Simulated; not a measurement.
Results of PBEsol (plane waves, PAW) for ZnCu2GeS4 (model structure, started from the stannite type, I-42m, No. 121, 8 atoms in the cell).

Run with plane-wave cutoff 500 eV, 10×10×10 k mesh, Fermi–Dirac smearing 0.05 eV, no spin polarisation, scalar-relativistic PAW data made under PBE.

Cell (relaxed at this level):

```
Cu2ZnGeS4
1.0
   -2.62766     2.62766     5.26461
    2.62766    -2.62766     5.26461
    2.62766     2.62766    -5.26461
Cu Zn S Ge
2 1 4 1
Direct
  0.25000   0.75000   0.50000
  0.75000   0.25000   0.50000
  0.00000   0.00000   0.00000
  0.38472   0.87282   0.00000
  0.12718   0.12718   0.51190
  0.61528   0.61528   0.48810
  0.87282   0.38472   0.00000
  0.50000   0.50000   0.00000
```

Question: What does this level give for the band gap?

Answer: 
* **band gap**: 0.40 eV (on the SCF k mesh)

Note: the relaxation could raise the start's symmetry but not lower it, so the cell can be a saddle point.

Spin–orbit coupling is not included.

The computed numbers hold no vibrational or temperature effects.

Computing time: roughly 8 core-minutes.

A model structure was made by putting elements into a prototype or built by hand; it is no filed structure, need not be a known phase, and can be a saddle point held by its symmetry.

The program is an electronic-structure code.
